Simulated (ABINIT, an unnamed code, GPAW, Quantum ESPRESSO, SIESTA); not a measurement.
**CrBW (Fmmm, 6 atoms in the cell) computed with different codes at matched settings**

Self-consistent single point.

```
CELL_PARAMETERS angstrom
      0.00000     3.79225     3.84467
      2.29214     0.00000     3.84467
      2.29214     3.79225     0.00000
ATOMIC_POSITIONS crystal
  Cr 0.32893 0.67107 0.32893
  Cr 0.67107 0.32893 0.67107
  B  0.75000 0.75000 0.75000
  B  0.25000 0.25000 0.25000
  W  0.16570 0.16570 0.83430
  W  0.83430 0.83430 0.16570
```

Shared settings, as the unnamed code writes them: kpoints.mp_grid.grid = 3 3 3; scf.occupations.method = fermi_dirac; scf.occupations.width = 0.1 eV. Potentials and cutoffs stand in the table.

```csv
code,model,pressure (GPa),largest force (eV/Å),cutoff
GPAW,"LDA (Perdew-Wang 92), GPAW PAW datasets LDA (gpaw-data 1.0.1)",–,0.090,900 eV
unnamed code,"LDA (PW92), PAW files made with PBE",-15.68,0.071,default
ABINIT,"LDA (PW92), norm-conserving pseudopotentials (PseudoDojo nc-sr-04 LDA standard)",-15.99,0.077,47 Ha
Quantum ESPRESSO,"LDA (PZ), GBRV 1.5 ultrasoft (LDA) pseudopotentials",-15.21,0.075,50 Ry
SIESTA,"LDA PW92, numerical atomic orbitals DZP, PseudoDojo LDA standard norm-conserving potentials (rewritten from UPF to PSML)",-17.51,0.192,grid 400 Ry
```

Size of the force on each atom (eV/Å): Sizes of forces hide their directions.

```
code                Cr1    Cr2     B3     B4     W5     W6
----------------  -----  -----  -----  -----  -----  -----
GPAW              0.054  0.054  0.000  0.000  0.090  0.090
unnamed           0.028  0.028  0.000  0.000  0.071  0.071
ABINIT            0.017  0.017  0.000  0.000  0.077  0.077
Quantum ESPRESSO  0.020  0.020  0.000  0.000  0.075  0.075
SIESTA            0.091  0.091  0.000  0.000  0.192  0.192
```

A dash marks a value that a program does not give, or that is left out as unsure.

On the unnamed code's run: spin-orbit coupling is off. Spin polarisation is off.

The spread over the programs that give each value: pressure within 2.30 GPa; largest force within 0.121 eV/Å.

SIESTA uses small atom-centred bases, whose incompleteness enters pressures, forces and empty levels differently from a plane-wave cutoff. The unnamed code's pressure is given at a fixed set of plane waves, as the other plane-wave codes print theirs; with its correction for the finite basis it is -15.58 GPa. The pressure of GPAW is left out: its cutoff lies under the one at which its stress was checked. The same LDA comes in different parametrisations, which differ slightly. In the pressure, SIESTA (by 1.83) lies more than 1 GPa from the median of the plane-wave programs. In the size of the largest force, the plane-wave programs lie between 0.071 and 0.090 eV/Å, and SIESTA stands apart at 0.192 eV/Å.

On the base mesh (6 6 6) the same programs gave: the unnamed code pressure -14.55 GPa; Quantum ESPRESSO pressure -14.09 GPa; ABINIT pressure -14.85 GPa; SIESTA pressure -16.39 GPa.

The forces are far from converged on the 3 3 3 mesh: on 6 6 6 the largest force is 0.318 eV/Å in the unnamed code and 0.329 eV/Å in GPAW, and it acts on Cr instead of W. The pressures shift too. The table compares the programs at equal settings and does not give converged values.

The starting cell comes from a database of computed structures (which also holds hypothetical and non-ambient phases and stackings), without a prior relaxation at this level.

Left out of this page: CP2K (on another mesh); Elk (not drawn, or without a comparable value).

Keys are those of the unnamed code.
